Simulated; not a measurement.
Cell and atoms of alpha quartz, O on a Si site: The frame is taken from a snapshot of dynamics held at 1400 K (mean kinetic temperature of the stretch 1225 K), run with the CHGNet potential and a short-range wall. The name is that of the starting crystal, which the dynamics can distort; the cell is held at a set size, which can lie a per cent or two off the relaxed lattice, and any defect was built in by hand and is neutral. The stretch lasted under a few ps.

```xyz
72
Lattice="10.0394 0.0000 0.0000 0.0000 8.6944 0.0000 0.0000 0.0000 11.0159" Properties=species:S:1:pos:R:3 pbc="T T T"
Si     3.6388     2.0860     1.7262
Si     0.9364     2.0922     0.1035
Si     2.4838     8.6306     3.4858
O      9.5848     1.8698     0.8282
O      0.8035     3.2895     4.7508
O      3.5451     0.6864     2.6471
O      2.1628     2.2534     1.0506
O      1.9383     0.8584     4.7015
O      4.2193     3.0099     2.8777
Si     1.2443     6.3318     2.0383
Si     3.9104     6.5426     0.1256
Si     4.9188     4.2738     3.4766
O      2.5232     6.2056     1.0005
O      3.4721     7.5589     4.2734
O      1.4073     5.0894     3.0433
O      9.8549     6.1878     1.2553
O      3.9254     5.0857     4.3712
O      1.1109     7.8336     2.8695
Si     3.7433     2.2393     7.4876
Si     1.3361     2.1195     5.7750
Si     2.3600     0.0684     9.2491
O     10.0134     1.5151     6.2936
O      0.9369     3.3604    10.1749
O      3.4259     1.0093     8.5018
O      2.3340     2.7878     6.8575
O      1.1708     0.9720     9.9490
O      4.0851     3.4437     8.4023
Si     1.4562     6.5564     7.2662
Si     3.8760     6.4624     5.2170
Si     5.1181     4.3574     9.1536
O      2.7538     6.0980     6.2812
O      3.1436     7.8179    10.3107
O      1.1449     5.3702     8.1441
O      0.0547     6.8762     6.3565
O      4.2604     5.2703    10.0943
O      1.5249     7.8785     8.1034
Si     8.5147     2.1009     2.0601
Si     6.1800     2.2376    10.9286
Si     7.4382     0.1407     3.8210
O      4.6910     1.9553     0.5442
O      5.9269     3.7772     4.7348
O      8.7191     0.7453     2.8650
O      7.0254     2.3063     1.3012
O      6.5558     1.4298     4.2762
O      9.1198     3.4000     2.7450
Si     6.2413     6.6611     1.8058
Si     8.8724     6.7184     0.0501
Si     0.0009     4.2964     3.7202
O      7.3403     6.1378     0.6510
O      8.0506     7.7312     4.7234
O      5.5634     5.2098     2.3229
O      4.9891     7.1743     1.0433
O      9.2859     5.3703     4.4781
O      6.5661     7.9254     2.6707
Si     8.8580     2.2167     7.2551
Si     6.1615     2.4268     5.5812
O      9.2678     7.7925     9.8667
O      4.8799     1.7918     6.3361
O      6.3142     3.5951    10.1529
O      8.2546     1.5091     8.6581
O      7.5026     2.7456     6.3367
O      6.7874     0.9323    10.0066
O      9.6456     3.5401     7.9666
Si     6.4052     6.4304     6.9096
Si     8.8284     6.6277     5.4376
Si     0.1704     4.4708     9.1398
O      7.7844     5.7864     6.3005
O      7.8609     8.1419    11.0115
O      6.0383     5.2660     8.0705
O      5.2972     6.8222     5.8873
O      9.2707     5.4622    10.0231
O      6.9278     7.7035     7.8092
```

All values below come from PBE, scalar-relativistic without spin-orbit coupling (plane waves to 420 eV, PAW). Sampling: a 2×2×2 Γ-centred mesh; Fermi-Dirac width 0.01 eV; collinear spin, started from moments on atoms next to the defect (it ended at a net 4.0 μB; no other start was tried, so the spin state can be metastable).

What static pressure (without the ions' kinetic part) does the frame have on this sampling and cutoff?

3.56 GPa

Predict the force on each atom.


| atom | Fx | Fy | Fz |
|---|---|---|---|
| Si1 | -0.96 | -2.40 | 0.44 |
| Si2 | -1.39 | -0.61 | -2.12 |
| Si3 | -2.04 | -1.78 | 2.93 |
| O4 | -0.38 | -0.26 | 0.02 |
| O5 | 0.06 | 0.12 | 0.09 |
| O6 | 0.97 | 1.64 | -3.05 |
| O7 | 2.42 | 0.44 | 2.41 |
| O8 | -0.87 | 2.30 | 2.22 |
| O9 | -0.86 | 0.04 | -0.64 |
| Si10 | 0.45 | 1.31 | -0.67 |
| Si11 | -5.04 | 0.18 | -2.36 |
| Si12 | 2.11 | 0.46 | 1.74 |
| O13 | 0.55 | -0.43 | 0.46 |
| O14 | -1.33 | 3.39 | -3.06 |
| O15 | -2.24 | -1.32 | 0.41 |
| O16 | 0.37 | 1.33 | 0.50 |
| O17 | -1.11 | 0.94 | 0.50 |
| O18 | 2.35 | -0.66 | -0.70 |
| Si19 | -0.76 | -2.28 | -1.23 |
| Si20 | 0.93 | -0.26 | -5.04 |
| Si21 | -1.32 | -0.85 | 0.51 |
| O22 | -2.83 | -0.85 | 2.25 |
| O23 | -0.84 | 4.10 | -1.99 |
| O24 | 0.84 | 0.16 | -0.91 |
| O25 | 0.20 | -1.15 | -0.86 |
| O26 | 1.16 | -1.49 | 0.08 |
| O27 | 0.83 | 0.92 | 0.76 |
| Si28 | -0.24 | 1.59 | -5.01 |
| Si29 | -0.18 | -3.33 | 1.13 |
| Si30 | 4.57 | 1.60 | -0.44 |
| O31 | -2.17 | 0.93 | 2.68 |
| O32 | 1.07 | -0.49 | -0.52 |
| O33 | -0.58 | -3.88 | 3.81 |
| O34 | 1.69 | 0.74 | 0.32 |
| O35 | -1.33 | 2.74 | 2.69 |
| O36 | 1.58 | 2.25 | 1.54 |
| Si37 | 0.09 | 0.28 | -3.66 |
| Si38 | 0.73 | -2.28 | 2.02 |
| Si39 | -0.54 | 1.42 | -4.45 |
| O40 | 0.34 | -0.08 | -1.63 |
| O41 | -0.46 | 0.58 | -1.06 |
| O42 | -1.95 | -1.07 | 2.33 |
| O43 | 1.96 | 0.07 | 1.56 |
| O44 | 0.30 | -1.72 | 0.95 |
| O45 | -0.36 | 1.32 | 0.79 |
| Si46 | 1.43 | -3.11 | -0.63 |
| Si47 | -0.69 | -3.09 | 0.37 |
| Si48 | 4.81 | -2.28 | -0.75 |
| O49 | 0.20 | -0.04 | 0.98 |
| O50 | -0.44 | 1.76 | 0.26 |
| O51 | 1.42 | 0.38 | 0.59 |
| O52 | -1.23 | 1.69 | -1.59 |
| O53 | -2.26 | 2.98 | 0.61 |
| O54 | 1.26 | 1.34 | 2.48 |
| Si55 | -1.22 | 1.53 | 0.90 |
| Si56 | 0.15 | -0.19 | -2.84 |
| O57 | -1.70 | 1.71 | 1.21 |
| O58 | -0.90 | 0.54 | 1.39 |
| O59 | -1.83 | 1.81 | -2.57 |
| O60 | 1.40 | 0.42 | -1.19 |
| O61 | 3.12 | -0.92 | 2.34 |
| O62 | -1.43 | 0.84 | -0.07 |
| O63 | -2.23 | -1.99 | -1.55 |
| Si64 | 1.74 | -2.14 | 3.71 |
| Si65 | 3.26 | -4.25 | 1.25 |
| Si66 | 1.19 | -0.31 | 1.62 |
| O67 | -1.99 | 0.15 | 1.16 |
| O68 | 2.36 | 0.45 | -1.27 |
| O69 | -1.54 | -0.67 | 0.18 |
| O70 | -0.66 | 0.51 | -0.82 |
| O71 | -0.05 | -1.36 | -1.16 |
| O72 | 0.07 | 0.59 | -0.36 |
(forces in eV/Å)
